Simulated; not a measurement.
We consider LiAlO2 (R-3m, No. 166; structure not from a measured cell), described by PBE0 (PAW).

Numerical settings: plane-wave cutoff 500 eV, 8×8×8 k mesh, gaussian smearing 0.02 eV, scalar-relativistic PAW data made under PBE.

Cell (relaxed with r²SCAN):

```cif
data_Al3Li3O6
_chemical_formula_sum 'Li3 Al3 O6'
_space_group_name_H-M_alt 'R-3m :H'
_space_group_IT_number 166
_space_group_name_Hall '-R 3 2"'
_cell_length_a 2.79673
_cell_length_b 2.79673
_cell_length_c 14.16165
_cell_angle_alpha 90.000
_cell_angle_beta 90.000
_cell_angle_gamma 120.000
loop_
_atom_site_label
_atom_site_type_symbol
_atom_site_symmetry_multiplicity
_atom_site_Wyckoff_symbol
_atom_site_fract_x
_atom_site_fract_y
_atom_site_fract_z
_atom_site_occupancy
Li1 Li 3 a 0.00000 0.00000 0.00000 1
Al1 Al 3 b 0.00000 0.00000 0.50000 1
O1 O 6 c 0.00000 0.00000 0.23845 1
```
(The calculation used a cell of 4 atoms; values per cell refer to that cell.)

Predict the band gap.


* **band gap**: 9.21 eV (on the SCF k mesh)

Note: cell and atoms aren't relaxed at this level (largest force component 0.05 eV/Å, pressure -0.7 GPa).
